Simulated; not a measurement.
The structure below was relaxed with r2SCAN+rVV10 (PAW, without spin-orbit coupling), earlier PAW set.

```yaml
crystal:
  lattice:
    - [3.30484, 0.00000, 0.00000]
    - [-1.65242, 2.86208, 0.00000]
    - [0.00000, 0.00000, 13.08789]
  atoms:
    - { symbol: Mo, position: [0.33333, 0.66667, 0.25000] }
    - { symbol: Mo, position: [0.66667, 0.33333, 0.75000] }
    - { symbol: Se, position: [0.33333, 0.66667, 0.62340] }
    - { symbol: Se, position: [0.66667, 0.33333, 0.12340] }
    - { symbol: Se, position: [0.66667, 0.33333, 0.37660] }
    - { symbol: Se, position: [0.33333, 0.66667, 0.87660] }
```

Problem. Find the space group and the Wyckoff positions.

Solution. Space group P6₃/mmc (No. 194); a = b = 3.305 Å, c = 13.088 Å, α = β = 90.00°, γ = 120.00°

```csv
atom,site,symmetry,x,y,z
Mo,2c,-6m2,0.3333,0.6667,0.2500
Se,4f,3m.,0.6667,0.3333,0.1234
```

Problem. Describe the coordination.

Solution. The crystal has 6 atoms in its conventional cell. Cell: a = 3.305 Å, b = 3.305 Å, c = 13.088 Å, α = 90.00°, β = 90.00°, γ = 120.00°. Mo sees 6 Se at 2.527 Å (trigonal prismatic). Se is surrounded by 3 Mo at 2.527 Å (trigonal pyramidal). (Neighbours: up to the widest gap in distance over summed covalent radii, below 1.35, at either atom; cation-cation and far metal-metal contacts left out.)

Stability against distortions was not tested. The cell was made from WSe2 by this change: W → Mo.
